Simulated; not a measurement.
**Worked sum: formation energy of TiSe2 (CdI2 type, P-3m1) from the elements**

Subject: the formation energy of TiSe2 (CdI2 type, P-3m1) from the elements. Reaction: Ti (hcp) + 2 Se (P3₁21) → TiSe2 (CdI2 type). The sign is products less reactants. The value is per atom of the solid.

TiSe2 (CdI2 type, P-3m1), 3 atoms in the cell; metallic (partly filled levels) with PBE; spin state with PBE: run without spin. Conventional cell: a = b = 3.4809 Å, c = 5.8670 Å, α = β = 90.00°, γ = 120.00°.

The program with PAW potentials; structures come from PBE+D3(BJ) relaxations, nuclei static, no net charge. The program runs with its PAW set soft_1. Other levels take these structures. The lattices are those relaxed with PBE+D3(BJ), so at other levels the solids can be strained, which adds to the spread. A dispersion term (D3(BJ), or D4 for r2SCAN) was computed beside these levels and is taken off wherever the name lacks it.

Total energies of the cells in eV, at zero smearing width. They compare only within one column; the weights balance every element.

```csv
cell,atoms,weight,PBE,PBEsol
TiSe2 (CdI2 type),3,+2,-13441.14088,-13325.76117
Ti (hcp),2,−1,-4999.30207,-4947.79651
Se (P3₁21),3,−4/3,-16407.17990,-16272.64646
```

PBE: 2 × (-13441.14088) − (-4999.30207) − 4/3 × (-16407.17990) = -6.740 eV; dividing by 6 atoms gives -1.12 eV/atom.

PBEsol: 2 × (-13325.76117) − (-4947.79651) − 4/3 × (-16272.64646) = -6.864 eV; dividing by 6 atoms gives -1.14 eV/atom.

What follows from the PBE value: A formula unit of TiSe2 has 3 atoms, so it forms with -1.1233 × 3 = -3.370 eV, or -325.2 kJ/mol at 96.485 kJ/mol per eV.
